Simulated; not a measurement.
```
CELL_PARAMETERS angstrom
      3.28548     0.00000     0.00000
     -1.64274     2.84531     0.00000
      0.00000     0.00000    24.71000
ATOMIC_POSITIONS crystal
  Se 0.66667 0.33333 0.36069
  W  0.33333 0.66667 0.42885
  Se 0.66667 0.33333 0.49695
  B  0.66667 0.33333 0.64084
  P  0.00000 0.00000 0.64086
```

Values marked by level come from PBE+D3(BJ) (plane waves to 420 eV, PAW); HSE06 (plane waves to 420 eV, PAW). Geometries and values that name no level are of the first. Spin–orbit coupling is left out; with elements this heavy it can move edges by tenths of an eV. Its k-point mesh 12×12×1, Fermi–Dirac width 0.01 eV. HSE06 ran on meshes of its own (9×9×1); its edges and gaps are taken over the mesh and over extra points off it, mostly where PBE has its edges. A dipole correction is on.

Name the layers and their stacking, and give its binding, gap and band alignment.

BP-ML (1×1) on WSe2 (1×1), started at parallel, shifted by (1/3,2/3) (WSe2 trigonal-prismatic (1H); BP-ML is planar boron phosphide; facing B atop Se, held by symmetry; BP-ML a predicted or substrate-bound sheet, here free; layers strained to one cell).
* **step of the vacuum level across the stack (top less bottom)**: -0.09 eV
* **in-plane strain of BP-ML against the same sheet relaxed alone**: +2.5 %
* **interaction energy of the frozen layers**: -20.2 meV/Å²
* **interaction energy without the D3 term at this geometry**: +4.4 meV/Å²
* **PBE gap over the mesh and listed points off it**: 0.63 eV, direct
* **valence and conduction edges under the vacuum level of the lower face**: 5.01 and 4.39 eV
* **HSE06 gap at the same geometry**: 1.17 eV
* **valence and conduction offsets, upper less lower, from the shift of the potential inside the sheets**: -0.30 and -1.00 eV
* **pair of offsets from the separate layers' vacuum levels**: -0.17 and -0.86 eV
* **alignment**: type II (staggered)
